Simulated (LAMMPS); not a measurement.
Surface tension of liquid Si over temperature.

Computed with classical MD, pair style tersoff, file SiC_Erhart-Albe.tersoff; code LAMMPS.

```tsv
T (K)	surface tension
1690	0.63 ± 0.10 N/m
1940	0.62 ± 0.07 N/m
2280	0.41 ± 0.03 N/m
```

Caution: this liquid lies under the melting point of about 2580 K that SiC_Erhart-Albe.tersoff gives, so it is undercooled, and at 1690 and 1940 K the film has probably not relaxed fully within the 100 ps run. Those two values may not be equilibrium surface tensions, and the trend over temperature shouldn't be relied on.

Uncertainties are statistical and leave out the potential's own error.
